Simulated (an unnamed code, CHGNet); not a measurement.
## Equilibrium volume per atom of SnO2 (P4₂/mnm, No. 136; start mp-550172) at several levels of theory

No measured value is used here.

```json
[
 {"level (code)": "CHGNet-r²SCAN (CHGNet)", "value (Å³/atom)": "12.15"},
 {"level (code)": "LDA (unnamed code)", "value (Å³/atom)": "11.86"},
 {"level (code)": "PBE (unnamed code)", "value (Å³/atom)": "12.58"},
 {"level (code)": "PBEsol (unnamed code)", "value (Å³/atom)": "12.18"},
 {"level (code)": "PBE-D3(BJ) (unnamed code)", "value (Å³/atom)": "12.37"},
 {"level (code)": "PBE-D4 (unnamed code)", "value (Å³/atom)": "12.34"}
]
```

The start is an orthorhombically distorted rutile cell (Pnnm). At every level it relaxed to the tetragonal rutile structure, with a and b equal or very nearly so. The unnamed code's density-functional and Hartree–Fock values are scalar-relativistic unless marked +SOC, with PAW data made under PBE.

Machine-learned potentials (CHGNet-r²SCAN) are trained on DFT data, which may include these solids.

The start is a Materials Project structure. Rutile SnO2 is the mineral cassiterite.

The unnamed code is a program for electronic structure.
